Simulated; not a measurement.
Polar-o ZrO2 (model structure) was calculated with HSE06 (plane waves, PAW).

Numerical settings: plane-wave cutoff 500 eV, 4×4×4 k mesh, gaussian smearing 0.02 eV, scalar-relativistic PAW data made under PBE.

Cell (relaxed with r²SCAN):

```
CELL_PARAMETERS angstrom
      5.07268     0.00000     0.00000
      0.00000     5.09794     0.00000
      0.00000     0.00000     5.28729
ATOMIC_POSITIONS crystal
  Zr 0.26647 0.24879 0.03057
  Zr 0.73353 0.74879 0.96943
  Zr 0.73353 0.24879 0.53057
  Zr 0.26647 0.74879 0.46943
  O  0.06775 0.10720 0.36588
  O  0.93225 0.60720 0.63412
  O  0.93225 0.10720 0.86588
  O  0.06775 0.60720 0.13412
  O  0.53633 0.00001 0.22927
  O  0.46367 0.50001 0.77073
  O  0.46367 0.00001 0.72927
  O  0.53633 0.50001 0.27073
```

Task: Predict the band gap.

Result: 
- band gap: 5.51 eV (on the SCF k mesh)

Note: cell and atoms aren't relaxed at this level (largest force component 0.06 eV/Å, pressure -2.6 GPa).

Spin–orbit coupling is not included.

Computed values are for the static lattice.

A model structure was made by putting elements into a prototype or built by hand; here it ended with the formula and space group of a phase in our tables.

The program is a quantum-chemistry and plane-wave code.
